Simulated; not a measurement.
## BeS: biaxial strain +1.25 %, plane normal [111], relaxed out of plane

The reference is BeS in the zinc blende structure (space group F-43m, No. 216; a = 4.8761 Å). Axes: x, y, z lie along the cube axes.

Perturbation: biaxial strain +1.25 %, plane normal [111], relaxed out of plane (Cartesian); in-plane vectors clamped, the third vector and the atoms free.

All numbers come from an electronic-structure code, PBE, PAW, cutoff 420 eV, spin-orbit coupling left out. Γ-centred 12×12×12 mesh, Fermi–Dirac width 0.05 eV.

```tsv
quantity	base	changed	shift
volume per atom	14.49 Å³	14.79 Å³	+0.30 Å³
space group	F-43m (No. 216)	R3m (No. 160)	–
shortest interatomic distance	2.111 Å	2.111 Å	-0.0005 Å
energy relative to the base (free energy F)	0 meV/atom	+3.1 meV/atom	+3.1 meV/atom
pressure (mean of the normal stresses, compression positive)	0.00 GPa	-1.80 GPa	-1.794 GPa
band gap	3.15 eV	3.11 eV	-0.04 eV
gap character	–	indirect, Γ → F	–
hole mass	–	0.21 mₑ out of plane, 1.3 mₑ in plane (at Γ)	–
valence-band top at Γ (three highest levels, from the VBM)	0.00, 0.00, 0.00 eV	0.00, -0.11, -0.11 eV	–
out-of-plane strain	–	-0.46 %	–
ratio −ε⊥/ε∥	–	0.37	–
```

Final structure (turned so that z lies along the plane normal):

```xyz
2
Lattice="3.4910 0.0000 0.0000 1.7455 3.0233 0.0000 1.7455 -1.0078 2.8022" Properties=species:S:1:pos:R:3 pbc="T T T"
Be     0.0000     0.0000    -0.0046
S      3.4910     0.0000     2.1063
```

Cost of the whole job for the changed cell (relaxation, final SCF and bands): very roughly 30 core-seconds.

Masses are band curvatures over ±0.01 Å⁻¹ around the edge. Whether these cells are dynamically stable was not tested. k-point labels follow each cell's own Brillouin zone.
